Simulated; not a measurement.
Total g(r) from a molecular-dynamics run [in the run: mean pressure -0.8 GPa against a target of 0; Γ point only, which a denser mesh shifts by 0.0 GPa in pressure and 0.00 eV/Å in forces]. The numbers are results of PBE (plane waves, PAW), not measurements.

```
r (Å) | g(r)
     1.02 |  0.00
     1.14 |  0.00
     1.26 |  0.00
     1.38 |  0.00
     1.50 |  0.00
     1.62 |  0.00
     1.74 | ## 0.14
     1.86 | ############# 0.78
     1.98 | ######################## 1.41
     2.10 | #################### 1.17
     2.22 | ############### 0.89
     2.34 | ############ 0.69
     2.46 | ############ 0.68
     2.58 | ################## 1.03
     2.70 | ####################### 1.34
     2.82 | ############################## 1.73
     2.94 | ############################## 1.72
     3.06 | ########################### 1.58
     3.18 | ######################## 1.39
     3.30 | ################### 1.08
     3.42 | ############### 0.85
     3.54 | ############# 0.72
     3.66 | ############ 0.69
     3.78 | ########### 0.63
     3.90 | ########### 0.63
     4.02 | ########### 0.64
     4.14 | ############# 0.72
```

Question: Which system gave this curve?
A) GaSi15, liquid, 2400 K
B) Si (diamond structure), crystal, 301 K
C) KMgF3 (cubic perovskite), crystal, 1297 K
D) BN (wurtzite; a metastable form), crystal, 294 K, 6.7 GPa

Answer: C, KMgF3 (cubic perovskite), crystal, 1297 K
